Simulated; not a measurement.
Amorphous alumina (Al₅₆O₈₄), 140 atoms at 3.06 g/cm³, one PBE-relaxed geometry, zone centre. Methods: PBE, scalar-relativistic without spin-orbit coupling; r2SCAN, scalar-relativistic without spin-orbit coupling; HSE06, scalar-relativistic without spin-orbit coupling. Plane waves to 420 eV (r2SCAN 500 eV); exact exchange is cut at the cell's faces. At PBE the levels at the filled edge of the gap are localised (band-tail or defect states), and the nearest spread-out levels lie 3.7 eV apart at the zone centre. All rungs ran without spin polarisation.

A CHGNet melt-quench gave the starting glass, which DFT then relaxed. O atoms were pushed apart under 1.9 Å during the dynamics, to hinder bonds among them. The hot cell started wider than the set density and was brought back towards it in steps. It is the lowest in DFT energy of 4 quenches. It is a model cell: composition and starting density were chosen by hand, and all elements were melted together. No dispersion term was used. A short ab initio anneal came between quench and relaxation. Its density started from a set value of 3.08 and ended at 3.06 g/cm³. The quench (nominally 160 K/ps over its main leg) was far faster than any real one, so the model tends to hold more defects than a real film. A cell of this size samples the disorder only roughly. Volume and shape were free in the relaxation.

The relaxation ran on the zone centre alone. At PBE the level gap is 3.33 eV on a 2×2×2 Γ-centred mesh, and the spacing at the zone centre alone 3.34 eV.

**Question.** What zone-centre spacing does r2SCAN give, roughly?

**Answer.** 3.96 eV (+0.62 eV against PBE).

**Question.** What zone-centre spacing does HSE06 give, roughly?

**Answer.** 5.02 eV (+1.68 eV against PBE).

The highest filled and the lowest empty state spread over these numbers of atoms (participation numbers): PBE: 5.3 and 121.3; r2SCAN: 5.1 and 119.3; HSE06: 4.9 and 119.8.
